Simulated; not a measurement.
The parent structure is PtSe2 in the CdI2 type structure (space group P-3m1, No. 164; a = 3.739 Å, c = 4.630 Å; layered).

All numbers come from DFT with PBEsol-D3(BJ), PAW potentials and a 420 eV plane-wave cutoff, no SOC.

Before the change:

The lattice parameter a is 3.739 Å and the band gap is zero.

Perturbation: a hydrostatic pressure of 7.5 GPa.

Question: Estimate the effect on the lattice parameter a.

Answer: The lattice parameter a drops by 0.0416 Å to 3.698 Å.

Question: How does this affect the band gap?

Answer: The band gap remains zero.

Load acts through the strain it causes; cell and atoms are relaxed under it. Stability against distortions was not tested. No other phases were tried under pressure. All final runs are without spin polarisation.
